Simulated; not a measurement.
**Sn, pressure series**

Base system: Sn in the diamond structure (space group Fd-3m, No. 227; a = 6.6554 Å).

Cell and atoms are relaxed at each pressure.

The values are results of plane-wave PAW DFT at the PBE level (unnamed code 420 eV), no spin-orbit coupling, not measurements.

### Question
Only one of these has a band gap. Which?
A. pressure 100 GPa
B. pressure 50 GPa
C. pressure −2 GPa
D. pressure 15 GPa
E. pressure −1 GPa

### Answer
D, pressure 15 GPa. Computed: pressure 50 GPa: zero; pressure −1 GPa: zero; pressure 15 GPa: 0.26 eV; pressure −2 GPa: zero; pressure 100 GPa: zero

Load acts through the strain it causes; cell and atoms are relaxed under it. Whether these cells are dynamically stable was not tested. Diamond-structure (grey) tin turns to the denser white tin near room temperature even without pressure; denser phases were not computed, and the strongly compressed diamond cells here are hypothetical. Unstrained grey tin is a zero-gap semimetal in experiment too. Spin-orbit coupling, left out here, raises the top of the valence band and could close much or all of the small gap at 15 GPa; PBE also tends to make gaps too small.
